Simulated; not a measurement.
Start from ZnSe in the zinc blende structure (space group F-43m, No. 216; a = 5.733 Å). Axes: x, y, z lie along the cube axes.

All numbers come from an electronic-structure code, PBE, PAW, cutoff 420 eV, no SOC, earlier PAW set.

For the base:

The band gap is 1.15 eV and the shortest interatomic distance comes out as 2.482 Å. The valence-band top at Γ is 0.00, 0.00, 0.00 eV.

It is then changed as follows: a free-standing slab of 2 layers (4 atoms, 2 a layer) is cut normal to [110], with 15 Å of vacuum and the in-plane cell held at bulk.

Problem. What does the calculation give for the excess energy per area of both faces, band gap, gap character, shortest interatomic distance and valence-band top at Γ after the change?

Solution. The excess energy per area of both faces (slab less bulk energy over the cell's area: twice a surface energy) comes out as 0.47 J/m²; the band gap grows by 1.25 eV, from 1.15 eV to 2.40 eV; the gap character amounts to direct at Γ; the shortest interatomic distance decreases by 0.087 Å, from 2.482 Å to 2.395 Å; the valence-band top at Γ (three highest levels, from the VBM) goes from 0.00, 0.00, 0.00 eV to 0.00, -0.81, -1.20 eV.

The excess energy carries the mismatch between the slab's and the bulk's meshes. Whether these cells are dynamically stable was not tested. k-point labels follow each cell's own Brillouin zone.
